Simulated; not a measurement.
Start of a relaxation of TiH2 (1 0 1) on silicon (0 0 1) (film strained to the substrate, started from cuts of the bulks and a machine-learned relaxation), prepared with a machine-learned potential:

```xyz
86
Lattice="5.4700 0.0000 -0.0200 2.7350 8.2050 -0.0161 1.7227 1.8036 25.5583" Properties=species:S:1:pos:R:3 pbc="T T T"
Si     7.7500     8.3206     1.9867
Si     2.2619     2.8108     1.9915
Si     5.0368     5.6218     1.9867
Si     0.4110     1.9306     0.8635
Si     3.6044     4.2777     0.7018
Si     6.8166     6.5596     0.7995
Si     5.0210     8.2901     4.7588
Si     5.0106     2.8148     4.7417
Si     2.2952     5.5580     4.7477
Si     3.6210     1.4360     3.3789
Si     6.3758     4.1955     3.3577
Si     3.6654     6.9658     3.3741
Si     7.7695     8.2765     7.4661
Si     2.2999     2.8093     7.4853
Si     5.0391     5.5379     7.4733
Si     0.9168     1.4486     6.1332
Si     3.6571     4.1809     6.1122
Si     6.3989     6.9116     6.1071
Si     5.0495     8.2790    10.1916
Si     5.0559     2.8040    10.2074
Si     2.3281     5.5300    10.2040
Si     3.6755     1.4430     8.8453
Si     6.4133     4.1700     8.8336
Si     3.6793     6.9079     8.8364
Si     7.7891     8.2448    12.9070
Si     2.3464     2.8073    12.9627
Si     5.1099     5.5789    12.9267
Si     0.9556     1.4379    11.5858
Si     3.7114     4.1783    11.5788
Si     6.4371     6.9106    11.5299
Si     4.5417     8.8114    15.4142
Si     5.1143     2.8052    15.5700
Si     2.9162     5.0875    15.4181
Si     3.7133     1.3966    14.3181
Si     6.4885     4.2377    14.3113
Si     3.7377     6.9365    14.2880
H      6.5345     8.6391    18.9206
H      6.6087     2.0263    19.3868
H      3.8706     3.6611    19.3544
H      6.5174     5.2866    18.9654
H      3.7871     6.9684    18.9874
H      8.2242     8.2540    17.7123
H      2.9522     2.1141    17.8821
H      5.6312     3.5865    17.9478
H      8.1296     5.6356    17.7871
H      5.9760     6.9288    17.4530
H      8.4090     8.6168    21.5308
H      2.9956     1.9978    21.6363
H      5.7125     3.6240    21.6439
H      8.3988     5.3022    21.5098
H      5.6609     6.9664    21.3749
H      4.7799     8.5544    20.2231
H      4.8067     2.0175    20.3819
H      7.5484     3.6982    20.2729
H      4.7554     5.3875    20.1532
H      7.4409     6.9764    20.1330
H      4.8863     8.7815    24.0076
H      4.4993     1.9910    24.2361
H      7.8223     3.2391    23.9781
H      4.8822     5.4002    23.8523
H      7.4151     6.7771    23.8779
H      6.6372     8.5260    22.8075
H      6.6491     2.0050    22.7743
H      3.9397     3.7151    22.7910
H      6.5972     5.3260    22.4941
H      3.8627     6.9562    22.4587
Ti     6.5747     8.8088    16.9728
Ti     6.5172     1.8926    17.4624
Ti     3.7052     3.8111    17.4447
Ti     6.4024     5.0631    17.0182
Ti     3.8927     6.9161    17.0320
Ti     8.3571     8.5813    19.6274
Ti     3.0190     1.9936    19.7426
Ti     5.7227     3.6887    19.7726
Ti     8.3479     5.3454    19.6215
Ti     5.6190     6.9787    19.4293
Ti     4.8118     8.5812    22.1191
Ti     4.8203     2.0044    22.3239
Ti     7.5790     3.6314    22.1626
Ti     4.7597     5.3122    22.0269
Ti     7.4451     6.9698    22.0286
Ti     6.5703     8.2935    24.7564
Ti     6.5557     1.9779    24.7332
Ti     4.0596     3.8529    24.7565
Ti     6.7606     5.0579    24.4041
Ti     3.8729     6.9828    24.3907
```

Computed with PBE (plane waves to 420 eV, PAW). Spin–orbit coupling is left out; the runs are not spin-polarised. Its k-point mesh 5×3×1, Fermi–Dirac width 0.05 eV.

Held fixed: cell quantities a, b, gamma; free forces relaxed under 0.04 eV/Å.

**Question.** What does it relax into, and how much energy is released?

**Answer.** The energy falls by 1.630 eV, and the end has space group P1.

```xyz
86
Lattice="5.4700 0.0000 -0.0135 2.7354 8.2041 0.1162 1.7534 2.2057 25.6931" Properties=species:S:1:pos:R:3 pbc="T T T"
Si     7.7234     8.4930     2.1441
Si     2.2923     3.1041     1.9317
Si     5.1106     5.9490     2.1768
Si     0.3142     2.1656     0.8622
Si     4.1622     4.2328     0.8860
Si     6.9874     6.5761     0.9255
Si     5.0364     8.5351     4.9391
Si     5.0338     3.0149     4.7262
Si     2.3425     5.7730     4.8424
Si     3.5886     1.6632     3.3687
Si     6.4480     4.4304     3.4275
Si     3.6849     7.2329     3.5451
Si     7.7805     8.4734     7.6172
Si     2.3104     3.0068     7.5203
Si     5.0740     5.7274     7.5600
Si     0.9128     1.6686     6.1596
Si     3.7074     4.3725     6.1673
Si     6.4365     7.1194     6.2180
Si     5.0433     8.4317    10.3382
Si     5.0377     2.9745    10.2736
Si     2.3615     5.6783    10.2957
Si     3.6705     1.6197     8.8803
Si     6.4341     4.3410     8.9204
Si     3.6992     7.0771     8.9398
Si     7.7930     8.3189    13.0137
Si     2.2977     2.9155    13.0121
Si     5.1551     5.6870    13.0722
Si     0.9318     1.5724    11.6122
Si     3.7119     4.3327    11.7146
Si     6.4433     7.0174    11.6177
Si     4.4939     8.9749    15.6348
Si     4.5941     3.1114    15.5582
Si     2.9617     5.1781    15.5966
Si     3.6355     1.4006    14.2680
Si     6.4557     4.2466    14.5052
Si     3.7540     7.0586    14.4161
H      6.5350     8.9214    19.1897
H      6.5563     2.3435    19.2052
H      3.8247     3.9896    19.5205
H      6.5352     5.6574    19.2003
H      3.7837     7.3035    19.2041
H      8.3644     8.9647    17.9037
H      2.8573     2.3780    17.9006
H      5.6352     4.0828    17.9368
H      8.2606     5.6848    18.0434
H      5.5934     7.3420    17.7993
H      8.4755     8.8846    21.7848
H      3.0213     2.2609    21.7449
H      5.7084     3.9100    21.7358
H      8.4394     5.5798    21.7425
H      5.7064     7.2292    21.6937
H      4.7575     8.8702    20.4703
H      4.7918     2.3221    20.4453
H      7.5294     3.9710    20.3796
H      4.7889     5.6408    20.4041
H      7.4765     7.2890    20.3922
H      4.8680     8.7899    24.3519
H      4.9030     2.2092    24.3391
H      7.7084     3.8628    24.0781
H      4.8667     5.4661    24.2035
H      7.6445     7.1714    24.2362
H      6.6987     8.8320    23.0635
H      6.7132     2.2472    22.9333
H      3.9617     3.8928    22.9396
H      6.6731     5.5606    22.6158
H      3.9416     7.2080    22.9363
Ti     6.5345     9.0526    17.2336
Ti     6.4839     2.4681    17.3139
Ti     3.7146     4.0720    17.7123
Ti     6.5046     5.6925    17.2851
Ti     3.6488     7.2136    17.2648
Ti     8.3776     8.9205    19.8632
Ti     2.9373     2.3038    19.8528
Ti     5.6959     3.9852    19.8551
Ti     8.3892     5.6679    19.8817
Ti     5.6411     7.2784    19.7685
Ti     4.8554     8.8341    22.3916
Ti     4.8564     2.2721    22.3696
Ti     7.5793     3.8825    22.2399
Ti     4.8016     5.5659    22.2855
Ti     7.5615     7.2458    22.2838
Ti     6.6975     8.6949    25.0205
Ti     6.8466     2.3374    24.8709
Ti     3.9923     3.8585    24.8541
Ti     6.7892     5.4771    24.4233
Ti     4.0169     7.0792    24.8286
```
